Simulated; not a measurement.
Consider SiC in the zinc blende structure (space group F-43m, No. 216; a = 4.3797 Å). Axes: x, y, z lie along the cube axes.

(Cell as relaxed with PBE.)

Levels (PAW, earlier PAW set): PBE (420 eV, no SOC); r2SCAN (500 eV, no spin-orbit coupling).

Each level relaxes its own structure.

```json
[
 {"base": "volume per atom", "PBE": "10.50 Å³", "r2SCAN": "10.34 Å³"},
 {"base": "lattice parameter a", "PBE": "4.380 Å", "r2SCAN": "4.357 Å"},
 {"base": "band gap", "PBE": "1.37 eV", "r2SCAN": "1.71 eV"}
]
```

Perturbation: uniaxial stress, 1 GPa tension along z; all other stress components relax to zero.

```json
[
 {"quantity": "electron mass", "PBE": "0.68 mₑ along k, 0.23 mₑ across (at X)", "r2SCAN": "…"},
 {"quantity": "shortest interatomic distance", "PBE": "1.897 Å", "r2SCAN": "…"},
 {"quantity": "valence-band top at Γ (three highest levels, from the VBM)", "PBE": "0.00, 0.00, -0.03 eV", "r2SCAN": "…"}
]
```

### Question
Given the PBE results, estimate those of r2SCAN.

### Answer

- electron mass, r2SCAN: 0.64 mₑ along k, 0.23 mₑ across (at X)
- shortest interatomic distance, r2SCAN: 1.887 Å
- valence-band top at Γ (three highest levels, from the VBM), r2SCAN: 0.00, 0.00, -0.03 eV

PBE's shortest interatomic distance lies 0.010 Å above r2SCAN's (0.5 %); the two agree on the valence-band top at Γ. Neither level is exact; r2SCAN is the comparison here, not a measurement.

Load acts through the strain it causes; cell and atoms are relaxed under it. Effective masses come from finite differences of ±0.01 Å⁻¹. Along k means along the line from Γ to the band edge. Beyond what the load breaks, stability against distortions was not tested.
